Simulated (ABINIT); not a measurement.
A relaxation of cell and atoms of CaF2 (Fm-3m, 3 atoms in the cell) with ABINIT.

Level of theory: PBE, PAW (JTH v2.0 PBE PAW) (plane waves; ABINIT).

The input file:

```
# CaF2, JTH v2.0 PBE PAW
pp_dirpath "./"
pseudos "Ca.GGA_PBE-JTH.xml, F.GGA_PBE-JTH.xml"
acell 7.1901719181 7.1901719181 7.1901719181
rprim
         0.0000000000    0.7071067812    0.7071067812
         0.7071067812    0.0000000000    0.7071067812
         0.7071067812    0.7071067812   -0.0000000000
natom 3
ntypat 2
znucl 20 9
typat 1 2 2
xcart
         0.0000000000    0.0000000000    0.0000000000
         4.0356795000    4.0356795000    4.0356795000
         1.3452265000    1.3452265000    1.3452265000
      Angstrom
ecut 24
pawecutdg 48
pawxcdev 0
occopt 1
nband 14
kptopt 1
ngkpt 11 11 11
nshiftk 1
shiftk 0 0 0
nstep 100
tolvrs 1.0e-10
diemac 9
ionmov 22
ntime 40
tolmxf 2.0e-04
optcell 2
dilatmx 1.08
ecutsm 0.5
prtwf 0
prtden 0
enunit 1
```

The program printed (abridged):

```
--- !BeginCycle
solver: {iscf: 17, nstep: 100, nline: 4, wfoptalg: 10, }
tolerances: {tolvrs: 1.00E-10, }
...

     iter   Etot(hartree)      deltaE(h)  residm     nres2
 ETOT  1  -86.096828300208    -8.610E+01 1.241E-01 2.791E+01
 ETOT  2  -86.097815309849    -9.870E-04 2.190E-02 1.610E+01
 ETOT  3  -86.088299149417     9.516E-03 3.028E-03 8.934E-01
 ETOT  4  -86.089289245221    -9.901E-04 2.995E-03 3.245E-02
 ETOT  5  -86.089444916575    -1.557E-04 1.396E-03 4.743E-03
   [... 2 lines left out ...]
 ETOT  8  -86.089535601542    -1.480E-07 9.886E-04 2.230E-07
 ETOT  9  -86.089535610125    -8.583E-09 6.750E-04 1.590E-08
 ETOT 10  -86.089535610272    -1.472E-10 6.552E-04 1.405E-09
 ETOT 11  -86.089535610276    -4.277E-12 6.766E-04 1.223E-11
 At SCF step   11       nres2   =  1.22E-11 < tolvrs=  1.00E-10 =>converged.

 Cartesian components of stress tensor (hartree/bohr^3)
  sigma(1 1)= -2.19215349E-04  sigma(3 2)=  0.00000000E+00
  sigma(2 2)= -2.19215349E-04  sigma(3 1)=  0.00000000E+00
  sigma(3 3)= -2.19215349E-04  sigma(2 1)=  0.00000000E+00

 ----iterations are completed or convergence reached----

 reduced coordinates (array xred) for    3 atoms
      -0.000000000000      0.000000000000      0.000000000000
       0.750000000000      0.750000000000      0.750000000000
       0.250000000000      0.250000000000      0.250000000000
 cartesian forces (eV/Angstrom) at end:
    1      0.00000000000000    -0.00000000000000    -0.00000000000000
    2     -0.00000000000000     0.00000000000000     0.00000000000000
   [... lines left out ...]
 Fermi (or HOMO) energy (eV) =   0.42886   Average Vxc (eV)=  -9.39735
   [... lines left out ...]
local_psp           : -7.47223495940028E+01
total_energy        : -8.60915317025555E+01
total_energy_eV     : -2.34266971625360E+03
...

-Cartesian components of stress tensor (GPa)         [Pressure=  2.8889E-02 GPa]
- sigma(1 1)= -2.88890469E-02  sigma(3 2)=  0.00000000E+00
- sigma(2 2)= -2.88890469E-02  sigma(3 1)=  0.00000000E+00
- sigma(3 3)= -2.88890469E-02  sigma(2 1)=  0.00000000E+00

 Calculation completed.
```

The run converged. 

Summary of the result:
- Free energy E − TS: -2342.67 eV
- Top of the valence band (on the code's own zero): 0.43 eV
- Gap on the k-point mesh: 7.15 eV
- Pressure: 0.03 GPa
- Final cell: a = b = c = 3.896 Å, α = β = γ = 60.00°
- Final volume per atom: 13.94 Å³
- Relaxation steps: 4

The starting cell comes from a database of computed structures (which also holds hypothetical and non-ambient phases and stackings), without a prior relaxation at this level. Its lattice was rescaled by a random factor within 2.5 % of one. The relaxation keeps the symmetry of its start, so its end need not be a minimum.

Cost on one core of a shared machine: roughly 2 min.
